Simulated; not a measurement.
Some atoms of an NVE trajectory of SiC (zinc blende; 3C polytype), cell Si32C32, begun in the crystal structure, held near 10 GPa [in the run: it stayed crystalline; mean temperature 306 K (target 300 K); density 3.29 g/cm³, volume -2 % from the start crystal's]; time step 1.0 fs, velocity Verlet. Calculation: PBE (plane waves, PAW). On the run's last frame a denser k-mesh moved the forces by 0.032 eV/Å rms, the static pressure by -0.27 GPa and the free energy by -64 meV/atom, which is about how far such values are converged.

```json
[
 {"atom": "C10", "mass (u)": "12.011", "x y z (Å)": "1.29730 3.06558 5.36016", "v (Å/fs)": "0.000125 0.002219 -0.000066", "F (eV/Å)": "0.4133 1.1676 -0.6517"},
 {"atom": "Si31", "mass (u)": "28.085", "x y z (Å)": "2.42027 4.17422 6.37184", "v (Å/fs)": "0.002929 0.000078 0.000910", "F (eV/Å)": "0.0827 0.2307 0.1141"},
 {"atom": "C59", "mass (u)": "12.011", "x y z (Å)": "7.78182 5.32595 5.37797", "v (Å/fs)": "0.002135 0.002857 0.006497", "F (eV/Å)": "-0.2680 -0.7604 -0.4356"},
 {"atom": "Si61", "mass (u)": "28.085", "x y z (Å)": "4.55592 4.16223 4.24204", "v (Å/fs)": "0.000590 0.001930 -0.000670", "F (eV/Å)": "-0.4355 0.0710 0.9036"}
]
```

Q: Give their positions one step later.

A: x' = x + vΔt + FΔt²/(2m), with 1 eV/(Å·u) = 0.0096485 Å/fs².
```tsv
atom	x' y' z' (Å)
C10	1.29759 3.06827 5.35984
Si31	2.42322 4.17434 6.37277
C59	7.78384 5.32851 5.38429
Si61	4.55644 4.16417 4.24153
```
